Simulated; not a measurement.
The reference is LiOsO$_{3}$ (space group R3c, No. 161; a = 5.030 Å, c = 13.219 Å (hexagonal axes); a cell from a computed database, its experimental status unchecked).

Level of theory: DFT with PBEsol, PAW potentials and a 420 eV plane-wave cutoff, scalar-relativistic without spin-orbit coupling.

For the base:

* **Largest site moment**: 0.00 μB
* **Magnetic state**: not spin-polarised

Now apply this change: every Os is replaced by Pb, then cell and atoms are relaxed.

Q: How does this affect the largest site moment?

A: The largest site moment goes from zero to 0.30 μB.

Q: How does this affect the magnetic state?

A: The magnetic state changes from not spin-polarised to ferromagnetic.

Other magnetic orders, which the real material may have, were not ruled out. Whether these cells are dynamically stable was not tested. As relaxed here, LiPbO3 is a hypothetical phase, not in the database extracts checked. Starting moments died away, wholly or in part, for the base; another magnetic solution may exist. No Hubbard U is applied, and correlation can decide whether such a compound is a metal. Spin-polarised in the final run: LiPbO3; the other runs are not.
